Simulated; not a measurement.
LiFeAs: As → Se

Base system: LiFeAs (space group P4/nmm, No. 129; a = 3.728 Å, c = 6.055 Å; weakly magnetic (sensitive to the mesh)).

Modification: every As is replaced by Se; the structure is relaxed again.

Level of theory: PBEsol/PAW, no spin-orbit coupling. Γ-centred 12×12×8 mesh, Fermi–Dirac width 0.05 eV, for the changed cell.

The volume per atom drops by 0.11 Å³, from 14.03 Å³ to 13.92 Å³ and the lattice parameter a increases by 0.064 bohr to 7.110 bohr. The c/a ratio falls by 0.056, from 1.624 to 1.568 and the space group is still P4/nmm (No. 129). The band gap stays zero and the magnetic state changes from weakly magnetic (sensitive to the mesh) to non-magnetic. The largest site moment shrinks by 0.29 μB to 0.00 μB.

Cost of the whole job for the changed cell (relaxation, final SCF and bands): about 9 core-minutes (a rough figure).

The magnetic state is the one reached from the starting moments; the real material's order can differ, and small cells can't hold many antiferromagnetic ones. Stability against distortions was not tested. As relaxed here, LiFeSe is a hypothetical phase, not in the database extracts checked. Starting moments died away, wholly or in part, for As → Se and the base; another magnetic solution may exist. Spin-polarised in the final run: base; the other runs are not.
